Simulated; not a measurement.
Start of a relaxation of a free zigzag chain of Os atoms:

```yaml
crystal:
  lattice:
    - [12.50000, 0.00000, 0.00000]
    - [0.00000, 11.00000, 0.00000]
    - [0.00000, 0.00000, 3.82500]
  atoms:
    - { symbol: Os, position: [0.45050, 0.50000, 0.00000], spin: 1.0 }
    - { symbol: Os, position: [0.54950, 0.50000, 0.50000], spin: 1.0 }
```

The numbers are results of PBE (plane waves to 420 eV, PAW), not measurements. Mesh 1×1×80. Collinear spin, started with parallel moments. Periodic along z alone, with about 11 Å of vacuum beside it. A hypothetical model. Values not marked SOC lack spin–orbit coupling. Fermi–Dirac width 0.02 eV. Atoms and the period are free.

### Question
What does it relax into, and how much energy is released?

### Answer
The free energy falls by 0.055 eV a period.

```yaml
crystal:
  lattice:
    - [12.50000, 0.00000, 0.00000]
    - [0.00000, 11.00000, 0.00000]
    - [0.00000, 0.00000, 3.73716]
  atoms:
    - { symbol: Os, position: [0.45094, 0.50000, 0.00000] }
    - { symbol: Os, position: [0.54906, 0.50000, 0.50000] }
```
